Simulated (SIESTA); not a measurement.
## Short convergence ladders for MnAs (P6_3/mmc, 4 atoms in the cell)

```xyz
4
Lattice="1.8656 -3.2313 0.0000 1.8656 3.2313 0.0000 0.0000 0.0000 5.7171" Properties=species:S:1:pos:R:3 pbc="T T T"
Mn     0.0000     0.0000     2.8586
Mn     0.0000     0.0000     0.0000
As     1.8656     1.0771     1.4293
As     1.8656    -1.0771     4.2878
```
Moments meant for the start (each program seeds them in its own way; μB, in the order of the atoms Mn Mn As As): 3.5 3.5 0.0 0.0.

Base method: GGA PBE, numerical atomic orbitals DZP, PseudoDojo PBE standard norm-conserving potentials (rewritten from UPF to PSML) run with SIESTA.

Base settings: XC.functional = GGA; XC.authors = PBE; potentials = PseudoDojo PBE standard; PAO.BasisSize = DZP; PAO.EnergyShift = 0.005 Ry; MeshCutoff = 400 Ry; kgrid.MonkhorstPack = 5 5 3; OccupationFunction = FD; ElectronicTemperature = 0.1 eV; Spin = polarized.

Core times come from one kind of shared machine, to one figure; runs under 30 s give none.

**The force threshold of a relaxation**

On MnAs (P3m1, 4 atoms in the cell): one atom moved by 0.15 angstrom.

In this ladder: MD.TypeOfRun = CG; MD.Steps = 40.

The mesh stays at the base's, so the ladder's end is converged at best in this setting alone.

Only quantities that move along the ladder and can be compared are tabulated.

| MD.MaxForceTol | free energy less the last step's (meV/atom) | largest force left (eV/Å) | relaxation steps |
|---|---|---|---|
| 0.2 eV/Ang | 0.22 | 0.0975 | 4 |
| 0.1 eV/Ang | 0.22 | 0.0975 | 4 |
| 0.05 eV/Ang | 0.02 | 0.0308 | 6 |
| 0.03 eV/Ang | 0.02 | 0.0250 | 8 |
| 0.02 eV/Ang | 0.00 | 0.0034 | 9 |
| 0.01 eV/Ang | 0.00 | 0.0034 | 9 |
| 0.005 eV/Ang | 0.00 | 0.0034 | 9 |
| 0.001 eV/Ang | 0.00 | 0.0004 | 29 |

Coarsest MD.MaxForceTol that holds the largest force left within 0.02 eV/Å of the last step, with all finer ones: 0.02 eV/Ang; the step before is off by 0.025 eV/Å.

Coarsest MD.MaxForceTol that holds the free energy within 0.2 meV/atom of the last step, with all finer ones: 0.05 eV/Ang; the step before is off by 0.22 meV/atom.

Two neighbours can agree and both be off: 0.2 eV/Ang and 0.1 eV/Ang differ by 0.00 meV/atom in the free energy, yet lie about 0.22 meV/atom from the last step.

**The size of a vacancy's supercell**

On MnAs (P6_3/mmc, 4 atoms in the cell), and larger cells.

Steps: 1 x 1 x 1 supercell, one As atom taken out, nothing relaxed; 2 x 1 x 1 supercell, one As atom taken out, nothing relaxed; and so on, with the mesh thinned in proportion.

Only quantities that move along the ladder and can be compared are tabulated.

```csv
atoms,energy of the cell with the vacancy less the whole one (holds the removed atom on the program's zero: only its change counts) (eV),core time / last (rough)
4,2888.544,0.1
8,2888.278,0.3
16,2888.170,1
```

Smallest size that holds the energy of the cell with the vacancy less the whole one (holds the removed atom on the program's zero: only its change counts) within 0.1 eV: not settled: the last two steps still differ by 0.11 eV, over half the tolerance, so the ladder does not show it.

On the base run: the starting cell has typed, rounded lattice constants, without a prior relaxation at this level. Its lattice was rescaled by up to half a per cent. The magnetic order is the one reached from the typed start; others were not searched systematically. Values carry the incompleteness of an atom-centred basis. Without a gap this mesh is coarse (it stands for a supercell whose shortest vector is 17 Å).
